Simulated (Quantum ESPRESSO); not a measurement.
**Convergence study of the plane-wave cutoff for ZnSe (R3m, 2 atoms in the cell)**

```yaml
crystal:
  lattice:
    - [0.00000, 2.82083, 2.82083]
    - [2.82083, 0.00000, 2.82083]
    - [2.82083, 2.82083, 0.00000]
  atoms:
    - { symbol: Zn, position: [0.00512, 0.00512, 0.00512] }
    - { symbol: Se, position: [0.25000, 0.25000, 0.25000] }
```

Level of theory: LDA (PZ), GBRV 1.5 ultrasoft (LDA) pseudopotentials (plane waves; Quantum ESPRESSO 7.5).

Base settings: ecutwfc = 50 Ry; ecutrho = 250 Ry; occupations = smearing; smearing = fermi-dirac; degauss = 0.000734986 Ry; potentials = {Zn: zn_lda_v1.uspp.F.UPF, Se: se_lda_v1.uspp.F.UPF}; K_POINTS = automatic 3 3 3 0 0 0; conv_thr = 1e-10 Ry; mixing_beta = 0.7.

Moved along: ecutrho.

The second cell is the first with its lattice scaled by 0.98.

The mesh stays at the base's, so the ladder's end is converged at best in this setting alone.

Only quantities that move along the ladder and can be compared are tabulated; the gap is left out on so coarse a mesh.

The count of work is k-points × plane waves × bands × iterations; it is no time. 

The starting cell has typed, rounded lattice constants, without a prior relaxation at this level. Its lattice was rescaled by up to half a per cent. One atom was moved a little off its site on purpose.

Steps (ecutwfc): 17.5 Ry; 20 Ry; 25 Ry; 28 Ry; 30 Ry; 40 Ry; 45 Ry; 50 Ry; 55 Ry; 60 Ry; 68 Ry; 88 Ry; 120 Ry.

What is the coarsest ecutwfc that holds the energy of the compressed cell less the first within 0.5 meV/atom of the last step, with all finer ones?

40 Ry, at 0.19 of the last step's count of work; the step before is off by 1.8 meV/atom.

What is the coarsest ecutwfc that holds the pressure within 0.5 GPa of the last step, with all finer ones?

40 Ry, at 0.19 of the last step's count of work; the step before is off by 24 GPa.

What is the coarsest ecutwfc that holds the free energy within 5 meV/atom?

Not settled: the last two steps still differ by 3.3 meV/atom, over half the tolerance, so the ladder does not show it.

| ecutwfc | free energy less the last step's (meV/atom) | energy of the compressed cell less the first (meV/atom) | pressure (GPa) | largest difference of a force vector from the last step's (eV/Å) | count of work / last |
|---|---|---|---|---|---|
| 17.5 Ry | 35969.38 | -430.51 | -1022.52 | 0.103 | 0.078 |
| 20 Ry | 15384.47 | 160.99 | -492.28 | 0.078 | 0.087 |
| 25 Ry | 2855.87 | -219.64 | -121.62 | 0.013 | 0.11 |
| 28 Ry | 920.30 | -38.81 | -48.53 | 0.002 | 0.13 |
| 30 Ry | 406.45 | 11.02 | -25.00 | 0.000 | 0.14 |
| 40 Ry | 26.93 | 9.31 | -1.02 | 0.000 | 0.19 |
| 45 Ry | 23.72 | 9.31 | -1.27 | 0.000 | 0.23 |
| 50 Ry | 16.79 | 9.26 | -1.29 | 0.000 | 0.27 |
| 55 Ry | 13.14 | 9.23 | -1.08 | 0.000 | 0.31 |
| 60 Ry | 12.50 | 9.24 | -1.01 | 0.000 | 0.36 |
| 68 Ry | 10.36 | 9.21 | -1.15 | 0.000 | 0.43 |
| 88 Ry | 3.25 | 9.24 | -1.02 | 0.000 | 0.63 |
| 120 Ry | 0.00 | 9.26 | -1.04 | 0.000 | 1.0 |

Two neighbours can agree and both be off: 55 Ry and 60 Ry differ by 0.64 meV/atom in the free energy, yet lie about 12 meV/atom from the last step.

At the lowest cutoff the pressure lies 1020 GPa under the last step's, the usual sign of Pulay stress in an incomplete plane-wave basis.
